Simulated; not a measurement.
Terminations of the (221) face of antifluorite Mg2Si against the chemical potential of Si. Δμ(Si) runs from -0.48 eV (Mg-rich) to 0 (Si-rich), a span set by the bulk's formation energy; reservoirs: hcp Mg, silicon. Values are surface energies in J/m², without vibrational terms. Labels give the top and bottom planes; other terminations than these are not in the comparison.

These are PBE (plane waves to 420 eV, PAW) values and carry that method's errors.

Terminations: Si / Si (excess 1 Si); 2 Mg / 2 Mg (excess 2 Mg).

Problem. Which termination is lowest at each limit, and at what surface energy?

Solution. Mg-rich: 2 Mg / 2 Mg (excess 2 Mg), 0.81 J/m²; Si-rich: 2 Mg / 2 Mg (excess 2 Mg), 0.87 J/m².
